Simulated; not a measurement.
```yaml
crystal:
  lattice:
    - [6.29571, 0.00000, 0.00000]
    - [0.00000, 5.40444, 0.00451]
    - [0.00000, 0.00418, 5.02197]
  atoms:
    - { symbol: Al, position: [0.99902, 0.33018, 0.00079] }
    - { symbol: Al, position: [0.50098, 0.33018, 0.00079] }
    - { symbol: Al, position: [0.25000, 0.83931, 0.99848] }
    - { symbol: Si, position: [0.75000, 0.83541, 0.99862] }
    - { symbol: Al, position: [0.25000, 0.16817, 0.49267] }
    - { symbol: Al, position: [0.75000, 0.16760, 0.49783] }
    - { symbol: Al, position: [0.50065, 0.66487, 0.49622] }
    - { symbol: Al, position: [0.99935, 0.66487, 0.49622] }
    - { symbol: N, position: [0.99284, 0.33543, 0.38059] }
    - { symbol: N, position: [0.50716, 0.33543, 0.38059] }
    - { symbol: N, position: [0.25000, 0.82282, 0.38087] }
    - { symbol: N, position: [0.75000, 0.83464, 0.35669] }
    - { symbol: C, position: [0.25000, 0.17434, 0.87826] }
    - { symbol: N, position: [0.75000, 0.14585, 0.88333] }
    - { symbol: N, position: [0.52085, 0.67545, 0.88301] }
    - { symbol: N, position: [0.97915, 0.67545, 0.88301] }
```

The mixing enthalpy is taken against the end members in the wurtzite type (which need not be the stable form of CSi), relaxed in the same cell and mesh.

Methods: PBE (plane waves to 420 eV, PAW); HSE06 (plane waves to 420 eV, PAW). Geometries and values that name no level are of the first. No spin–orbit coupling; PBE gaps are too small against experiment. Its k-point mesh 3×4×4, Fermi–Dirac width 0.01 eV. HSE06 ran on meshes of its own (2×3×3); its edges and gaps are taken over the mesh and over extra points off it, mostly where PBE has its edges.

Q: Give the composition and order of this alloy cell, and its volume, bond lengths, mixing enthalpy and gap.

A: A 16-atom cell of (Al,Si)(N,C) started in the wurtzite structure, site fractions Al 0.875, Si 0.125, N 0.875, C 0.125, short-range order -0.14 among the nearest mixed sites (0 is random, a negative value favours unlike neighbours), space group Pm at the end.
* **volume per atom**: 10.68 Å³
* **Al–N bonds (within 1.22 times the sum of covalent radii)**: 1.930 Å on average, from 1.872 to 2.007 (24)
* **Al–C bonds (within 1.22 times the sum of covalent radii)**: 1.908 Å on average, from 1.894 to 1.937 (4)
* **N–Si bonds (within 1.22 times the sum of covalent radii)**: 1.783 Å on average, from 1.774 to 1.798 (4)
* **mixing enthalpy per site of the first mixed sublattice**: 181 meV
* **departure of the mean lattice parameter from Vegard's line**: +0.2 %
* **PBE gap over the mesh and listed points off it**: 3.32 eV
* **HSE06 gap (2×3×3 mesh)**: 4.55 eV
